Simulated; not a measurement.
Consider ZrS2 in the CdI2 type structure (space group P-3m1, No. 164; a = 3.578 Å, c = 5.540 Å; layered, stacked along the Cartesian z axis). Axes: x lies along a and z along c of the hexagonal cell.

The values are results of plane-wave PAW DFT at the PBEsol-D3(BJ) level (unnamed code 420 eV), no spin-orbit coupling, not measurements.

Before the change:

```
Item                             Value
-----------------------------  -------
Pressure                       0.0 GPa
Shortest interatomic distance  2.534 Å
Band gap                       0.29 eV
```

Modification: compressive biaxial strain of 3.00 % in the plane normal to [001], as in epitaxy on a mismatched substrate; the out-of-plane cell vector and the atoms relax.

**Question.** Estimate the effect on the pressure, shortest interatomic distance and band gap.

**Answer.** The pressure (mean of the normal stresses, compression positive) goes from zero to 3.7 GPa; the shortest interatomic distance drops by 0.020 Å, from 2.534 Å to 2.514 Å; the band gap changes from 0.29 eV to zero.

No phonon test of stability was made. All final runs are without spin polarisation. Gaps under 0.05 eV, about the width of the smearing, are given as zero. The zero or small gap of ZrS2 can change with the level of theory.
